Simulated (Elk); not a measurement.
Elk run on CaO (Fm-3m, 2 atoms in the cell): self-consistent single point.

Level of theory: PBEsol, all-electron FP-LAPW, Elk's shipped species files, APW+lo basis with extra local orbitals (Elk).

```
CaO
1.0
    0.00000     2.35428     2.35428
    2.35428     0.00000     2.35428
    2.35428     2.35428     0.00000
Ca O
1 1
Direct
  0.00000   0.00000   0.00000
  0.50000   0.50000   0.50000
```

Reference input (self-consistent single point, DFT, PBE, all-electron FP-LAPW, Elk's shipped species files, APW+lo basis with extra local orbitals): xctype = 20; rgkmax = 7.5; stype = 3; swidth = 0.000734986 Ha; ngridk = 12 12 12; gmaxvr = 16 1/bohr; nxlo = 2; lorbcnd = true; lmaxi = 2. This run's input differs from it in these lines:

```diff
@@ -4,3 +4,3 @@
 xctype
-  20
+  22
```

Log, with long lists cut:

```
│ Self-consistent loop started │
│ Loop number : 1 │
 total energy                :     -759.389095860
│ Loop number : 2 │
 total energy                :     -759.320620183
RMS change in Kohn-Sham potential (target) :    1.396359685     (  0.1000000000E-05)
Absolute change in total energy (target)   :   0.6847567686E-01 (  0.1000000000E-03)
│ Loop number : 3 │
 total energy                :     -759.254188617
RMS change in Kohn-Sham potential (target) :    1.361717925     (  0.1000000000E-05)
Absolute change in total energy (target)   :   0.8355048452E-01 (  0.1000000000E-03)
│ Loop number : 4 │
   [... lines left out ...]
Absolute change in total energy (target)   :   0.5886265575E-03 (  0.1000000000E-03)
│ Loop number : 14 │
 total energy                :     -754.750600724
RMS change in Kohn-Sham potential (target) :   0.2144800846E-05 (  0.1000000000E-05)
Absolute change in total energy (target)   :   0.1899053976E-03 (  0.1000000000E-03)
│ Loop number : 15 │
 total energy                :     -754.750574489
RMS change in Kohn-Sham potential (target) :   0.6038101521E-06 (  0.1000000000E-05)
Absolute change in total energy (target)   :   0.7371110746E-04 (  0.1000000000E-03)
Convergence targets achieved

│ Loop number : 16 │

Energies :
 Fermi                       :     0.182908910820
 total energy                :     -754.750572496

Density of states at Fermi energy :   0.1361355924E-06
 (states/Hartree/unit cell)

Estimated indirect band gap :   0.1291430078
 from k-point      1 to k-point     43
Estimated direct band gap   :   0.1422053881
 at k-point     43

Charges :
 core                        :    12.00000000
 valence                     :    16.00000000
 interstitial                :    1.947532400
 muffin-tins (core leakage)
  species :    1 (Ca)
   atom    1                 :    18.35198295     (  0.1995758936E-07)
  species :    2 (O)
   atom    1                 :    7.700484649     (  0.8820534303E-08)
 total in muffin-tins        :    26.05246760
 total calculated charge     :    28.01687700
 total charge                :    28.00000000
 error                       :   0.1687700250E-01

│ Self-consistent loop stopped │
```

The run converged in 16 iterations. The count includes the last loop, which Elk runs after its targets are met. Against the reference run the gap on the mesh goes from 3.655 to 3.514 eV.

The starting cell comes from a database of computed structures (which also holds hypothetical and non-ambient phases and stackings), without a prior relaxation at this level. Its lattice was rescaled by a random factor within 2.5 % of one. Values depend on the basis (sphere radii, cutoffs, local orbitals), which need not be converged.
